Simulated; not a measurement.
The parent structure is Cu₃N (space group Pm-3m, No. 221; a = 3.7649 Å).

It is then changed as follows: a negative pressure, −2 GPa.

Levels (PAW): PBEsol (420 eV, no spin-orbit coupling); r2SCAN (500 eV, no spin-orbit coupling); HSE06 (420 eV, no spin-orbit coupling).

At the geometry relaxed with PBEsol, these levels gave the following band gaps, in shuffled order: (a) 0.22 eV, (b) 0.86 eV, (c) 0.07 eV.

Match each gap to its level.

(a) r2SCAN; (b) HSE06; (c) PBEsol.

Single points use the geometry relaxed with PBEsol. The hybrid gap comes from the SCF mesh plus the semilocal run's edge points and a few special points and is an upper bound. Load acts through the strain it causes; cell and atoms are relaxed under it. No phonon test of stability was made. The final runs are not spin-polarised. The zero or small gap of Cu3N can change with the level of theory.
